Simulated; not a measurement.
```xyz
24
Lattice="3.3671 0.0000 0.0000 0.0000 3.3671 0.0000 0.0000 0.0000 28.1185" Properties=species:S:1:pos:R:3 pbc="T T T"
Lu     0.0000     0.0000     0.0392
N      1.6836     1.6836     0.0081
Lu     1.6836     1.6836     2.4090
N      0.0000     0.0000     2.4108
Lu     0.0000     0.0000     4.7876
N      1.6836     1.6836     4.7830
Lu     1.6836     1.6836     7.1632
N      0.0000     0.0000     7.1678
Lu     0.0000     0.0000     9.5418
N      1.6836     1.6836     9.5400
Lu     1.6836     1.6836    11.9116
N      0.0000     0.0000    11.9427
Hf     0.0000     0.0000    14.2618
C      1.6836     1.6836    14.2850
Hf     1.6836     1.6836    16.5806
C      0.0000     0.0000    16.5737
Hf     0.0000     0.0000    18.8804
C      1.6836     1.6836    18.8834
Hf     1.6836     1.6836    21.1890
C      0.0000     0.0000    21.1859
Hf     0.0000     0.0000    23.4887
C      1.6836     1.6836    23.4957
Hf     1.6836     1.6836    25.8075
C      0.0000     0.0000    25.7843
```

Computed with PBE (plane waves to 420 eV, PAW). Scalar-relativistic, without spin–orbit coupling. Its k-point mesh 11×11×2, Fermi–Dirac width 0.05 eV.

### Question
This cell holds two materials in layers. Name them. The in-plane lattice is that of one of them in its free bulk: how far is the bulk of the other strained when held on it, in plane and along the normal?

### Answer
A (001) superlattice of 6 layers of LuN and 6 of HfC (both in the rock salt type), in-plane lattice that of LuN; the cell holds Lu6N6Hf6C6.
- strain of bulk HfC held on this lattice, in plane and along the normal: +2.37 %, then -0.96 %
